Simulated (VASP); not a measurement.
Lattice constant a of insulating or semiconducting compounds of the antifluorite structure type: PBEsol against PBE

VASP (plane waves, PAW); cells keep the symmetry of their structure type. Static lattice, each level at its own minimum.

Here x stands for PBE a and y for PBEsol less PBE.

```
solid  PBE a (Å)  PBEsol less PBE (Å)  cut-off (eV)
-----  ---------  -------------------  ------------
Be2C       4.332               -0.016           520
Li2O       4.633               -0.040           520
Li2S       5.707               -0.046           520
Li2Se      6.009               -0.056           520
Mg2Ge      6.413               -0.055           520
Mg2Sn      6.810               -0.069           520
K2S        7.471                    ?           520
```

Fit y of the 6 rows that show it with a straight line. With u = x - 5.7, the rows have u = -1.3680, -1.0670, 0.0070, 0.3090, 0.7130, 1.1100. Means: u -0.049333, y -0.0470. About the means, the sum of products is -0.082775 and the sum of squares of u is 4.8313; the slope is their ratio. Least squares gives y = -0.0478 - 0.01713·u. Residuals (row less fit): 0.0084, -0.0105, 0.0019, -0.0029, 0.0050, -0.0022; standard error 0.0074 (degrees of freedom: 4). The slope is -0.0171 with a standard error of 0.0034.

Task: What does the fit predict for y at x = 7.471, and how far is the calculated value from it?

Result: u = 1.7710, so y = -0.0478 - 0.01713 × 1.7710 = -0.0781 Å. The calculation gives -0.124 Å, 0.0459 Å below the prediction (42.5 % of the range of y in the table). The row lies outside the fitted rows, so this is an extrapolation. From the scatter of the fitted rows alone, a prediction at this place has a standard error of 0.0101 Å, so the miss is 4.5 times that.

The rows are a random draw from the solids of this series computed here; series whose standard error about the line passes 12 to 30 % of the range of y, or with no trend, aren't shown in this form.
